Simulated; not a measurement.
Functionals compared on F on monolayer 1H WS2, one in a 3x3 cell, started at the site 'bridge S-S (span 3.2 Å)', in the program (plane waves, PAW). The structure was relaxed with PBE; the other rows are single points on it, each with its references at the same level. Cutoff 420 eV (500 eV for r2SCAN). The points keep PBE's geometry, so the relaxation of a polaron and the settling of charge on one site are left out.

Set-up: 28 atoms; mesh 2x2x1; 0.01 eV smearing; dipole correction on; 1 atoms held, the rest relaxed; no symmetry held; spin-polarised, ending with about 1.0 μB a cell; orders that need a larger cell were not tried, no spin-orbit, no U, no dispersion correction. At the end it is bonded to S. In PBE it is, or lies within 0.03 eV of, the lowest of the starts that converged. These notes are the PBE run's. r2SCAN: The program's check for a lower electronic state was not made. Adsorption energies are against ½ F2(g). A negative adsorption energy means that the adsorbate is more stable on the surface than in its reference.

```csv
functional,adsorption energy (eV),magnetic moment of the cell (μB),rough cost of the single point
PBE,-0.40,1.00,–
RPBE,-0.28,1.00,about 2.0 core-minutes (a rough figure)
r2SCAN,-0.38,1.00,roughly 4 core-minutes
```

The program is a first-principles code.
